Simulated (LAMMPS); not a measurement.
System: 360 Ag atoms arriving one at a time, 3 ps apart with 0.2 eV each, on 1279 Å² of the (111) face of Pd (fcc) held at 730 K.

Method: classical MD, pair style eam, the elements' _u3.eam files (universal-3 set of Foiles, Baskes and Daw), run in LAMMPS.

The mean height of the film is 5.2 Å, the rms roughness is 1.4 Å and the share of arrivals that stuck is 360 of 360. The share of arrivals found below the old surface is 0 of 360. The substrate atoms found in the film comes out as 0. The cost is around 19 core-minutes (rough).

Potential: the _u3.eam files of the LAMMPS distribution; the Cu file's header cites Foiles et al, Phys Rev B, 33, 7983 (1986).

Caution: growth rates of MD are many orders above those of real deposition.
